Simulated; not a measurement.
## A computed series for ZrN: point defects

Base system: a 24-atom supercell of ZrN in the rock salt structure (space group Fm-3m, No. 225; a = 4.552 Å) at its relaxed geometry.

One neutral defect a cell, atoms relaxed at fixed cell.

Method: PBEsol, without spin-orbit coupling.

```csv
change,pressure,largest displacement of a host atom from its site in the perfect cell
perfect supercell,0.0 GPa,–
"Li interstitial (started 1.61 Å from the nearest host atom), symmetric start",9.3 GPa,0.39 Å
"H interstitial (started 1.97 Å from the nearest host atom), symmetric start",2.5 GPa,0.11 Å
Mo on a Zr site,…,…
"P on a N site, symmetric start",11.3 GPa,0.13 Å
"N interstitial (started 1.97 Å from the nearest host atom), symmetric start",10.7 GPa,0.29 Å
```

Q: What belongs in the blanks?

A: 
- Mo on a Zr site, pressure: -3.9 GPa
- Mo on a Zr site, largest displacement of a host atom from its site in the perfect cell: 0.04 Å

In so small a cell the defect repeats every few ångströms: this is an ordered compound, not a dilute defect. Defects with a symmetric start kept the site's symmetry and may sit on a saddle; the others started slightly shaken. The final runs are not spin-polarised. An odd electron count without spin: LiZr12N12, Zr12HN12 and Zr12N13.
